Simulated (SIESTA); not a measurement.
Relaxation of cell and atoms of TiTe₂ (P-3m1, 3 atoms in the cell) at several settings

```
TiTe2
1.0
    3.82421     0.00000     0.00000
   -1.91210     3.31186     0.00000
    0.00000     0.00000     6.71825
Ti Te
1 2
Direct
  0.00000   0.00000   0.00000
  0.66667   0.33333   0.74983
  0.33333   0.66667   0.25017
```

Base: GGA PBE, numerical atomic orbitals DZP, PseudoDojo PBE standard norm-conserving potentials (rewritten from UPF to PSML) (SIESTA 5.4.2). Its settings: XC.functional = GGA; XC.authors = PBE; potentials = PseudoDojo PBE standard; PAO.BasisSize = DZP; PAO.EnergyShift = 0.005 Ry; MeshCutoff = 400 Ry; kgrid.MonkhorstPack = 12 12 6; OccupationFunction = FD; ElectronicTemperature = 1160.45 K; MaxSCFIterations = 150; SCF.Mixer.Method = Broyden; SCF.Mixer.Weight = 0.2; SCF.Mixer.History = 6; SCF.DM.Tolerance = 1.0E-04. Starting volume 28.36 Å³ per atom.

Each line gives the change from the base single point and the result:

- MeshCutoff: 400 Ry → 240 Ry; MD.TypeOfRun: default → Broyden; MD.Steps: default → 40; MD.MaxForceTol: default → 0.02 eV/Ang; MD.VariableCell: default → true; MD.MaxStressTol: default → 0.05 GPa: pressure -0.01 GPa; largest force (vector length) 0.003 eV/Å; final cell a = b = 3.7934 Å, c = 6.7461 Å, α = 89.97°, β = 90.03°, γ = 120.17°; final volume per atom 27.98 Å³; relaxation steps 12.
- XC.functional: GGA → LDA; XC.authors: PBE → PW92; pseudopotentials: PseudoDojo PBE standard → PseudoDojo LDA standard; MD.TypeOfRun: default → Broyden; MD.Steps: default → 40; MD.MaxForceTol: default → 0.02 eV/Ang; MD.VariableCell: default → true; MD.MaxStressTol: default → 0.05 GPa [DFT, LDA PW92, numerical atomic orbitals DZP, PseudoDojo LDA standard norm-conserving potentials (rewritten from UPF to PSML)]: pressure -0.01 GPa; final cell a = 3.6828 Å, b = 3.6828 Å, c = 6.3693 Å, α = 89.99°, β = 90.01°, γ = 120.00°; final volume per atom 24.94 Å³; relaxation steps 16.
- MD.TypeOfRun: default → Broyden; MD.Steps: default → 40; MD.MaxForceTol: default → 0.02 eV/Ang; MD.VariableCell: default → true; MD.MaxStressTol: default → 0.05 GPa; Target.Pressure: default → -2 GPa: the relaxation ended unconverged.

The starting cell comes from a database of computed structures (which also holds hypothetical and non-ambient phases and stackings), without a prior relaxation at this level. Spin polarisation is off, so a magnetic state, if there is one, cannot be reached. Values carry the incompleteness of an atom-centred basis. The small departures of the angles from 90° and 120° are numerical noise of the relaxation, not a distortion of the crystal. TiTe₂ is layered, and no dispersion correction was used, so the spacing between layers (and with it c and the volume) is not reliable under either functional.
